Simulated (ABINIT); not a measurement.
A self-consistent single point of Na₂S (Fm-3m, 3 atoms in the cell) with ABINIT.

Method of the run: PBE, norm-conserving pseudopotentials (PseudoDojo nc-sr-05 PBE standard) (plane waves; ABINIT).

The change in words: lattice scaled by 0.98. Reference geometry:
```yaml
crystal:
  lattice:
    - [0.00000, 3.24916, 3.24916]
    - [3.24916, 0.00000, 3.24916]
    - [3.24916, 3.24916, 0.00000]
  atoms:
    - { symbol: Na, position: [0.25000, 0.25000, 0.25000] }
    - { symbol: Na, position: [0.75000, 0.75000, 0.75000] }
    - { symbol: S, position: [0.00000, 0.00000, 0.00000] }
```

Reference input (self-consistent single point, DFT, PBE, plane waves, norm-conserving pseudopotentials (PseudoDojo nc-sr-05 PBE standard)): pseudos = [Na.upf, S.upf]; ecut = 44 Ha; occopt = 1; ngkpt = 5 5 5; nshiftk = 1; shiftk = 0 0 0; potentials = PseudoDojo nc-sr-05 PBE standard; nband = 14; kptopt = 1; nstep = 80; tolvrs = 1e-11; diemac = 4. This run's input differs from it in these lines:

```diff
@@ -3,3 +3,3 @@
 pseudos "Na.upf, S.upf"
-acell 8.6832897800 8.6832897800 8.6832897800
+acell 8.5096242517 8.5096242517 8.5096242517
 rprim
```

Log, with long lists cut:

```
--- !BeginCycle
solver: {iscf: 7, nstep: 80, nline: 4, wfoptalg: 0, }
tolerances: {tolvrs: 1.00E-11, }
...

     iter   Etot(hartree)      deltaE(h)  residm     vres2
 ETOT  1  -102.28272920290    -1.023E+02 4.465E-01 5.451E+02
 ETOT  2  -102.53374083685    -2.510E-01 1.296E-03 1.743E+02
 ETOT  3  -102.54864899561    -1.491E-02 6.691E-04 8.594E-01
 ETOT  4  -102.54867338426    -2.439E-05 3.963E-04 5.751E-02
 ETOT  5  -102.54867732868    -3.944E-06 2.322E-04 2.287E-02
   [... 2 lines left out ...]
 ETOT  8  -102.54867981131    -1.563E-10 2.941E-05 1.048E-07
 ETOT  9  -102.54867981131    -9.493E-12 1.702E-05 3.570E-09
 ETOT 10  -102.54867981130     1.231E-11 7.219E-06 1.761E-11
 ETOT 11  -102.54867981130    -2.245E-12 4.139E-06 3.949E-13
 At SCF step   11       vres2   =  3.95E-13 < tolvrs=  1.00E-11 =>converged.

 Cartesian components of stress tensor (hartree/bohr^3)
  sigma(1 1)= -1.09394335E-04  sigma(3 2)=  0.00000000E+00
  sigma(2 2)= -1.09394335E-04  sigma(3 1)=  0.00000000E+00
  sigma(3 3)= -1.09394335E-04  sigma(2 1)=  0.00000000E+00

 ----iterations are completed or convergence reached----

 reduced coordinates (array xred) for    3 atoms
       0.250000000000      0.250000000000      0.250000000000
       0.750000000000      0.750000000000      0.750000000000
       0.000000000000      0.000000000000      0.000000000000
 cartesian forces (eV/Angstrom) at end:
    1     -0.00000000000000     0.00000000000000    -0.00000000000000
    2      0.00000000000000     0.00000000000000    -0.00000000000000
   [... lines left out ...]
 Fermi (or HOMO) energy (hartree) =   0.02769   Average Vxc (hartree)=  -0.29819
 Fermi (or HOMO) energy (eV) =   0.75345   Average Vxc (eV)=  -8.11423
   [... lines left out ...]
total_energy        : -1.02548679811305E+02
total_energy_eV     : -2.79049149068165E+03
band_energy         : -1.73378898623789E+01
...

-Cartesian components of stress tensor (GPa)         [Pressure=  3.2185E+00 GPa]
- sigma(1 1)= -3.21849193E+00  sigma(3 2)=  0.00000000E+00
- sigma(2 2)= -3.21849193E+00  sigma(3 1)=  0.00000000E+00
- sigma(3 3)= -3.21849193E+00  sigma(2 1)=  0.00000000E+00

 Calculation completed.
```

The run converged in 11 iterations. Against the reference run the free energy goes up by 17.3 meV/atom, the pressure goes from 1.00 to 3.22 GPa and the gap on the mesh goes from 2.549 to 2.759 eV.

The starting cell comes from a database of computed structures (which also holds hypothetical and non-ambient phases and stackings), without a prior relaxation at this level. For this run, on top of that: lattice scaled by 0.98. With a pressure of about 3 GPa the cell is away from its equilibrium volume at this level.

Cost on one core of a shared machine: roughly 60 s.
